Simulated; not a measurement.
Take Bi (space group R-3m, No. 166; relaxed with 0.1 eV smearing) as the base.

```
Bi
1.0
    2.23622     1.29108     3.75508
   -2.23622     1.29108     3.75508
    0.00000    -2.58216     3.75508
Bi
2
Direct
  0.24014   0.24014   0.24014
  0.75986   0.75986   0.75986
```

Cartesian axes are those of the cell as printed.

Level of theory: PBEsol-D3(BJ), no spin-orbit coupling.

Strains are applied to the cell and any free atomic positions relax; under biaxial strain the out-of-plane vector relaxes too.

One change was made to it. Results:

The energy grows by 84 meV/atom; the pressure (mean of the normal stresses, compression positive) goes from zero to -4.8 GPa.

Q: What was done to the base?
A. tensor shear ε_xz = −0.35 %
B. uniaxial strain ε_zz = +2.54 %
C. uniaxial strain ε_yy = +1.99 %
D. isotropic strain +4.80 %
E. biaxial strain +3.97 %, plane normal [001], relaxed out of plane

A: D, isotropic strain +4.80 %. For comparison, the energy relative to the base in the other runs: uniaxial strain ε_yy = +1.99 % gives +3.1 meV/atom; uniaxial strain ε_zz = +2.54 % gives +3.4 meV/atom; tensor shear ε_xz = −0.35 % gives +0.1 meV/atom; biaxial strain +3.97 %, plane normal [001], relaxed out of plane gives +15 meV/atom. In that biaxial run the layered distortion of the base vanished: each atom ended with six practically equal neighbours at 3.19 Å, so its energy is that of another structure, not of slightly strained layered Bi.

Whether these cells are dynamically stable was not tested.
